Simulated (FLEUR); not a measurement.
Input and output of a self-consistent single point for CoSn (P6/mmm, 6 atoms in the cell) (FLEUR).

Method: PBE, all-electron FLAPW (FLEUR), scalar-relativistic valence in FLEUR.

The change in words: lattice scaled by 0.98. Reference geometry:
```
CELL_PARAMETERS angstrom
      5.24761     0.00000     0.00000
     -2.62381     4.54457     0.00000
      0.00000     0.00000     4.18885
ATOMIC_POSITIONS crystal
  Co 0.00000 0.50000 0.00000
  Co 0.50000 0.00000 0.00000
  Co 0.50000 0.50000 0.00000
  Sn 0.66667 0.33333 0.50000
  Sn 0.33333 0.66667 0.50000
  Sn 0.00000 0.00000 0.00000
```

Reference input (self-consistent single point, DFT, PBE, all-electron FLAPW (FLEUR), scalar-relativistic valence): Kmax = 3.5 1/bohr; GmaxXC = 12.2 1/bohr; xcFunctional = pbe; jspins = 1; l_soc = F; mode = hist; fermiSmearingEnergy = 0.00367493 Htr; mesh (inpgen div1-3) = 6 6 7; inpgen gamma flag = true; Gmax = 12.2 1/bohr; numbands = 0; maxIterBroyd = 40. This run's input differs from it in these lines:

```diff
@@ -3,6 +3,6 @@
 &input film=f /
-1.0000000000 0.0000000008 0.0000000000
--0.5000000007 0.8660254034 0.0000000000
-0.0000000000 0.0000000000 0.7982382118
-9.9165532315
+1.0000000000 -0.0000000017 0.0000000000
+-0.4999999985 0.8660254046 0.0000000000
+0.0000000000 0.0000000000 0.7982381440
+9.7182228024
 1.0 1.0 1.0
@@ -47,5 +47,5 @@
          <bravaisMatrix>
-            <row-1>    9.9165532315000000     0.0000000079332426     0.0000000000000000</row-1>
-            <row-2>   -4.9582766226915869     8.5879870126473605     0.0000000000000000</row-2>
-            <row-3>    0.0000000000000000     0.0000000000000000     7.9157717187320715</row-3>
+            <row-1>    9.7182228023999997    -0.0000000165209788     0.0000000000000000</row-1>
+            <row-2>   -4.8591113866226658     8.4162278344414059     0.0000000000000000</row-2>
+            <row-3>    0.0000000000000000     0.0000000000000000     7.7574561327662552</row-3>
          </bravaisMatrix>
```

Log, with long lists cut:

```
 Iteration:     1   Distance:      28.29660047 me/bohr^3
 Iteration:     2   Distance:      16.47365006 me/bohr^3
 Iteration:     3   Distance:      10.48212251 me/bohr^3
 Iteration:     4   Distance:       6.39632968 me/bohr^3
 Iteration:     5   Distance:       3.36835183 me/bohr^3
   [... 11 lines left out ...]
 Iteration:    17   Distance:       0.00020190 me/bohr^3
 Iteration:    18   Distance:       0.00004287 me/bohr^3
 Iteration:    19   Distance:       0.00001621 me/bohr^3
 Iteration:    20   Distance:       0.00000443 me/bohr^3
 Run finished successfully
 Stop message:
   Structural relaxation: Done

[file out, last iteration]
             iter=     21
[...]
          total density-effective poten   -3.7331109799E+04
          total charge density-energy d   -6.7567130991E+02
 Updated energy parameters for spin:           1
[...]
 fermi energy and band-weighting factors:
   [... 6 lines left out ...]

[...]
FERMIE:
          first approx. to ef    (T=0)  :   0.395504 htr   (energy of the highest occ. eigenvalue)
          number of occ. states  (T=0)  :       1215
          first approx. to seigv (T=0)  : -31.660229 htr
          sum of weights of occ. states :  43.511905
          sum of semicore charge        :   0.000000 e
FERHIS:  Fermi-Energy by histogram:
          bandgap                     :   0.003773 htr
   [... lines left out ...]
          charge neutrality (T=0)     :   0.023810    (zero if the highest occ. eigenvalue is "entirely" occupied)
     EF_NEWTON:  Adjust Fermi-Energy by Newton-Method.
 Direct bandgap for spin            1 :    1.1955066965863681E-002  Htr
 ---->    free energy=                    -22717.8152468502 htr
   [... lines left out ...]
 TOTAL FORCE FOR ATOM TYPE=  1  X= -2.430   Y=  4.208   Z=  0.000
                       FX_TOT= 0.000000 FY_TOT= 0.000000 FZ_TOT= 0.000000
 TOTAL FORCE FOR ATOM TYPE=  2  X= -4.859   Y=  2.805   Z=  3.879
                       FX_TOT= 0.000000 FY_TOT= 0.000000 FZ_TOT= 0.000000
 TOTAL FORCE FOR ATOM TYPE=  3  X=  0.000   Y=  0.000   Z=  0.000
                       FX_TOT= 0.000000 FY_TOT= 0.000000 FZ_TOT= 0.000000
 Structural relaxation: Done
```

The run converged in 20 iterations. FLEUR gives forces in its relaxation mode, with a further iteration, so its stop message speaks of a relaxation. Against the reference run the free energy goes up by 52.3 meV/atom.

The starting cell comes from a database of computed structures (which also holds hypothetical and non-ambient phases and stackings), without a prior relaxation at this level. Its lattice was rescaled by a random factor within 2.5 % of one. For this run, on top of that: lattice scaled by 0.98. Spin polarisation is off. Values depend on the basis (sphere radii, cutoffs, local orbitals), which need not be converged. The log's line on a gap gives a spacing of levels on this mesh, which the program prints for metals too.

Cost on one core of a shared machine: roughly 90 s.
